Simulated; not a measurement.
```yaml
crystal:
  lattice:
    - [5.74988, 0.00000, 0.00000]
    - [0.00000, 5.74988, 0.00000]
    - [0.00000, 0.00000, 11.32502]
  atoms:
    - { symbol: Cu, position: [0.00000, 0.00000, 0.00673] }
    - { symbol: Cu, position: [0.50000, 0.50000, 0.49327] }
    - { symbol: Cu, position: [0.00000, 0.50000, 0.25000] }
    - { symbol: Ag, position: [0.50000, 0.00000, 0.75000] }
    - { symbol: Ga, position: [0.00000, 0.00000, 0.49594] }
    - { symbol: Ga, position: [0.50000, 0.50000, 0.00406] }
    - { symbol: Ga, position: [0.50000, 0.00000, 0.25000] }
    - { symbol: Ga, position: [0.00000, 0.50000, 0.75000] }
    - { symbol: Se, position: [0.24258, 0.26445, 0.61574] }
    - { symbol: Se, position: [0.75300, 0.75044, 0.12767] }
    - { symbol: Se, position: [0.76445, 0.25742, 0.88426] }
    - { symbol: Se, position: [0.25044, 0.74700, 0.37233] }
    - { symbol: Se, position: [0.24700, 0.24956, 0.12767] }
    - { symbol: Se, position: [0.75742, 0.73555, 0.61574] }
    - { symbol: Se, position: [0.74956, 0.25300, 0.37233] }
    - { symbol: Se, position: [0.23555, 0.74258, 0.88426] }
```

The mixing enthalpy is taken against the end members in the chalcopyrite type, relaxed in the same cell and mesh.

These are PBE (plane waves to 420 eV, PAW) values and carry that method's errors. Spin–orbit coupling is left out; PBE gaps are too small against experiment. Its k-point mesh 4×4×2, Fermi–Dirac width 0.01 eV.

**Question.** Give the composition and order of this alloy cell, and its volume, bond lengths, mixing enthalpy and gap.

**Answer.** A 16-atom cell of (Cu,Ag)GaSe2 started in the chalcopyrite structure, site fractions Cu 0.750, Ag 0.250, short-range order -0.33 in the first shell of the mixed sites (0 is random, a negative value favours unlike neighbours), space group P-4 at the end, an ordered arrangement that its symmetry holds.
```
Property                                                                                                Value
----------------------------------------------------------  -------------------------------------------------
volume per atom                                                                                      23.40 Å³
Ga–Se bonds                                                      2.472 Å on average, from 2.468 to 2.480 (16)
Cu–Se bonds                                                      2.443 Å on average, from 2.439 to 2.451 (12)
Ag–Se bonds                                                       2.610 Å on average, from 2.610 to 2.610 (4)
mixing enthalpy per site of the mixed sublattice                                                       32 meV
departure of the mean lattice parameter from Vegard's line  under 0.15 %, inside the noise of the relaxations
PBE gap over the mesh and listed points off it                                            closed or nearly so
```
